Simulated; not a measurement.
Defect migration in zinc-blende AlSb: interstitial Sb, charge state -1. The step: a concerted move, in which Sb travels most (a rearrangement that moves the defect's centre by under 1 Å); the atom moves 2.20 Å along (0.25, 0.00, 0.25) of the unit cell; the moving atom starts with neighbours Al at 2.56, 2 Al at 2.81; Sb at 2.87, Sb at 3.22 Å and ends with Al at 2.56, Al at 2.78, Al at 2.79; Sb at 2.90, Sb at 3.20 Å. A PBE band (plane-wave PAW, one k-point at (0.250, 0.250, 0.250), 64 host sites, 77 SCF runs with any check of the saddle's order, static, no finite-size correction) gives a forward barrier of 0.29 eV. The saddle point's order was not checked. The charge state is imposed; whether it is stable for some Fermi level was not computed. Sites that were not tried may lie lower.

Single points at the band's start and saddle point can refine it. Rough cost of one point, in units of the band's mean SCF on the same machine:

```
Level                                                   Cost of one point
------------------------------------------------------  -----------------
PBE, a 2×2×2 k-point mesh shifted by half a step                  about 4
r2SCAN at 500 eV, one k-point at (0.250, 0.250, 0.250)            about 2
```

Task: Which of these move the barrier by more than 0.1 eV, and how far does each move it?

Result: PBE, a 2×2×2 k-point mesh shifted by half a step: +0.25 eV; r2SCAN at 500 eV, one k-point at (0.250, 0.250, 0.250): +0.01 eV. Each functional is compared with PBE at the same k-points.

The program is an electronic-structure code.
